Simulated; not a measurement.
monolayer 1T PtS2 under biaxial strain, in the program (plane waves at 420 eV, PAW): atoms relaxed with PBE at each strain, HSE06 single points on those structures. Levels are read on the runs' k-meshes and count down from the vacuum level; no spin-orbit coupling.

```
PtS2
1.0
    3.57536     0.00000     0.00000
   -1.78768     3.09636     0.00000
    0.00000     0.00000    21.50000
Pt S
1 2
Direct
  0.00000   0.00000   0.50000
  0.33333   0.66667   0.55712
  0.66667   0.33333   0.44288
```

| strain (%) | energy cost, PBE (eV a cell) | thickness (Å) | valence edge, PBE (eV) | conduction edge, PBE (eV) | valence edge, HSE06 (eV) | conduction edge, HSE06 (eV) |
|---|---|---|---|---|---|---|
| -4 | 0.127 | 2.62 | ? | 4.50 | 6.86 | 4.06 |
| -2 | 0.031 | 2.54 | 6.34 | ? | 7.04 | 4.08 |
| +0 | 0.000 | 2.46 | 6.36 | 4.59 | 7.04 | 4.16 |
| +2 | 0.030 | 2.38 | 6.33 | 4.70 | 6.98 | 4.24 |
| +4 | 0.115 | 2.30 | 6.27 | 4.80 | 6.89 | 4.42 |
| +6 | 0.251 | 2.23 | 6.21 | 4.91 | 6.80 | 4.62 |

Question: Fill in the missing entries.

Answer: 
- -4, valence edge, PBE (eV): 6.25
- -2, conduction edge, PBE (eV): 4.49

The program is a code for electronic structure.
